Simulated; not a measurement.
**A computed series for Pt: response to strain**

Base system: Pt in the fcc (Cu type) structure (space group Fm-3m, No. 225; a = 3.972 Å; relaxed with 0.1 eV smearing). Axes: x, y, z lie along the cube axes.

Strains are applied to the cell and any free atomic positions relax; under biaxial strain the out-of-plane vector relaxes too.

Calculations: PBE (PAW, no spin-orbit coupling).

```csv
"biaxial strain, plane normal [001], relaxed out of plane (%)",out-of-plane strain (%)
0,0.00
0.5,-0.71
1,-1.42
1.5,-2.14
2,?
2.5,-3.61
3,-4.36
```

Problem. Fit ε⊥ = −νε + γε² (strains in %) to the rows shown and predict the withheld row.

Solution. Least squares on the printed values gives ν = 1.40 (the biaxial Poisson response) and γ = -0.017 (largest residual 0.00 %); this predicts -2.87 %, and the run gives -2.88 %, in agreement.

No phonon test of stability was made. The final runs are not spin-polarised.
